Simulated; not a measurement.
Base system: GaN in the rock salt structure (space group Fm-3m, No. 225; a = 4.2195 Å; a model cell).

One thing is altered: a hydrostatic pressure of 0.3 GPa.

Levels (PAW): PBEsol (420 eV, scalar-relativistic without spin-orbit coupling); PBEsol+SOC (420 eV, with spin-orbit coupling).

The geometry is relaxed with PBEsol.

PBEsol lowest conduction level above the VBM at special points: X 0.55 eV; Γ 2.28 eV; U 3.14 eV; K 3.14 eV
PBEsol smallest direct gap: 2.82 eV
PBEsol electron mass: 0.47 mₑ along k, 0.18 mₑ across (at X)

With PBEsol+SOC at the same geometry, the lowest conduction level above the VBM at special points stays X 0.55 eV; Γ 2.28 eV; U 3.14 eV; K 3.14 eV; the smallest direct gap shrinks by 0.02 eV to 2.80 eV; the electron mass remains 0.47 mₑ along k, 0.18 mₑ across (at X).

Single points use the geometry relaxed with PBEsol. Differences between runs with and without spin-orbit coupling are approximate. Load acts through the strain it causes; cell and atoms are relaxed under it. Masses are band curvatures over ±0.01 Å⁻¹ around the edge. Along k means along the line from Γ to the band edge. No phonon test of stability was made. The base started in Pnma and relaxed to Fm-3m at this level. This is not the structure that GaN has at room temperature and ambient pressure.
